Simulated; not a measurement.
# O on the 1x1 (10-10) surface of wurtzite ZnO (cut with top plane O + Zn), one in a 2x1 cell, started at the site 'hollow O'

All values below come from r2SCAN, at the PBE geometry (plane waves to 500 eV, PAW).

Model: 33-atom slab, 9.4 Å thick at the start under the adsorbate (thin: gaps and levels are the slab's own), 3x4x1 mesh, Fermi-Dirac 0.01 eV, dipole correction, single point; no symmetry held, on the structure that PBE left; spin-polarised, no spin-orbit, no U, no dispersion correction. The starting moment vanished. The program's check for a lower electronic state was not made. At the end it is bonded to O + Zn. In PBE it is, or lies within 0.03 eV of, the lowest of the starts that converged; the order may differ at this level.

```
Quantity                                                                                                                                                Result
---------------------------------------------------------------------------------------------------------------  ---------------------------------------------
energy of the end state, in which the adsorbate paired with a surface O atom, against ½ O2(g) at the same level                                        1.06 eV
change of the step from the bottom to the top vacuum level, against the clean slab                                                                     0.99 eV
height of the binding atom over the mean of the host atoms within 0.3 Å of the top one                                                                 1.072 Å
magnetic moment of the cell                                                                                                                            0.00 μB
note                                                                                                             the adsorbate left its starting site by 0.8 Å
cost                                                                                                                                   roughly 11 core-minutes
```

A negative adsorption energy means that the adsorbate is more stable on the surface than in its reference.
